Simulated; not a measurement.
Band structure of W2C (P-3m1, 3 atoms in the cell).

```
CELL_PARAMETERS angstrom
      3.07005     0.00000     0.00000
     -1.53503     2.65874     0.00000
      0.00000     0.00000     4.67843
ATOMIC_POSITIONS crystal
  W  0.33333 0.66667 0.74633
  W  0.66667 0.33333 0.25367
  C  0.00000 0.00000 0.00000
```

Method of the run: PBE (plane waves, PAW).

Settings: kpoints.mp_grid.grid = 8 8 5; hamiltonian.xc = pbe; hamiltonian.pseudopotentials = {kind: paw} (the program's default PAW files); scf.occupations.method = gaussian; scf.occupations.width = 0.1 eV; kpoints.band_path.npoints = 6.

The starting cell comes from a database of computed structures (which also holds hypothetical and non-ambient phases and stackings), without a prior relaxation at this level. Spin-orbit coupling is off. Spin polarisation is off.

Levels in eV from the Fermi level, bands 13 to 19:
```tsv
point	13	14	15	16	17	18	19
Γ	-3.98	-1.48	-1.36	-1.36	-1.07	-1.07	0.55
M	-5.43	-3.42	-1.76	1.37	2.23	2.57	3.02
K	-4.27	-3.54	-3.54	0.92	0.92	2.24	2.27
A	-3.25	-2.80	-2.30	-2.30	1.03	1.03	1.63
L	-4.10	-2.64	-2.46	-0.48	0.26	2.01	2.56
H	-3.06	-2.75	-2.75	-0.44	0.51	0.51	3.36
```

Bands cross the Fermi level along this path, so the cell is metallic at this level.

Keys are those of the program.
